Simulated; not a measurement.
**Point defects in NbSi2**

Base system: an 18-atom supercell of NbSi2 (space group P6_222, No. 180; a = 4.810 Å, c = 6.618 Å) at its relaxed geometry.

One neutral defect a cell, atoms relaxed at fixed cell.

Calculations: PBE, PAW, 420 eV (no spin-orbit coupling), earlier PAW set.

```tsv
case	largest displacement of a host atom from its site in the perfect cell	pressure
perfect supercell	–	0.0 GPa
Nb on a Si site (antisite)	0.86 Å	6.6 GPa
Si on a Nb site (antisite)	0.38 Å	0.5 GPa
Al on a Si site	0.08 Å	1.9 GPa
V on a Nb site	0.06 Å	-3.4 GPa
Pb on a Si site, unshaken start	0.17 Å	8.7 GPa
```

In so small a cell the defect repeats every few ångströms: this is an ordered compound, not a dilute defect. Pb on a Si site started from the unshaken host positions, in a cell that has no symmetry (P1) once Pb is in place; the other defects started slightly shaken. Seeded moments were not kept for V on a Nb site. Spin-polarised in the final run: V on a Nb site; the other runs are not. An odd electron count without spin: Nb7Si11, Nb5Si13 and Nb6AlSi11.
